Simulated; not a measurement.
The starting structures come from a database of crystals and need not be the phases stable at ambient conditions.

# Evanescent states of Rb₂Pd(IBr₂)₂ (I4/mmm, not sure to be the ambient phase, 9 atoms a cell, 36.5 Å³ an atom, -2 GPa at this level) along the normal of (110)

Calculation: PBEsol (plane waves, PAW).

No gap correction and no spin-orbit coupling.

Energies count from the valence-band top; κ is the least over a 4×4 mesh across the current.

```
E (eV)     κ (1/Å)  where
------  ----------  -----
0.03         0.062      Γ
0.07         0.105      Γ
0.12    (withheld)      Γ
0.17    (withheld)  off Γ
0.23    (withheld)  off Γ
0.28    (withheld)  off Γ
0.33    (withheld)  off Γ
0.38    (withheld)  off Γ
0.42         0.123  off Γ
0.47         0.046  off Γ
```

Some entries are withheld; supply them.


- 0.12, κ (1/Å): 0.134
- 0.17, κ (1/Å): 0.156
- 0.23, κ (1/Å): 0.173
- 0.28, κ (1/Å): 0.176
- 0.33, κ (1/Å): 0.177
- 0.38, κ (1/Å): 0.157
